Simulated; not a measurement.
Start from GaN in the wurtzite structure (space group P6_3mc, No. 186; a = 3.218 Å, c = 5.243 Å). Axes: x lies along a and z along c of the hexagonal cell.

All numbers come from DFT with PBE, PAW potentials and a 420 eV plane-wave cutoff, without spin-orbit coupling.

Perturbation: tensor shear ε_xz = +1.67 % (engineering shear γ = 0.0334); the atoms relax in the strained cell.

Predict the stress tensor and what it implies for the stiffness.

Stress of the strained cell less that of the base (GPa, compression positive):
```
  -0.08    0.00   -2.98
   0.00    0.04    0.00
  -2.98    0.00    0.08
```

Then −Δσ/γ with γ = 2ε = 0.0334 gives secant stiffness values (nonlinear terms included at this strain): C55 ≈ 89 GPa.

Whether these cells are dynamically stable was not tested.
